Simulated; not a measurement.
Surface energy of the (10-10) surface of hcp Sc in its 1x1 cell, outermost plane spacing 0.96 Å in the ideal cut, worked from total energies, which count from the potentials' own zero.

Method: RPBE, at the PBE geometry (plane waves to 420 eV, PAW).

Model: 8-atom slab, 9.6 Å thick at the start (thin: gaps and levels are the slab's own), 11x7x1 mesh, Fermi-Dirac 0.1 eV, dipole correction, single point; on the structure that PBE left under its start's symmetry; no spin, no spin-orbit, no U.

| quantity | value |
|---|---|
| slab, Sc8 | -17118.8264 eV |
| bulk cell, Sc2, on the slab's in-plane mesh | -4280.3053 eV |
| area of one face | 17.148 Å² |

What surface energy follows, as the mean over the slab's two faces?

the slab holds N = 4 bulk cells, so E(slab) − N·E(bulk) = 2.395 eV. Divided by 2A = 34.30 Å² this is 69.8 meV/Å², and with 1 eV/Å² = 16.02 J/m², γ = 1.12 J/m².
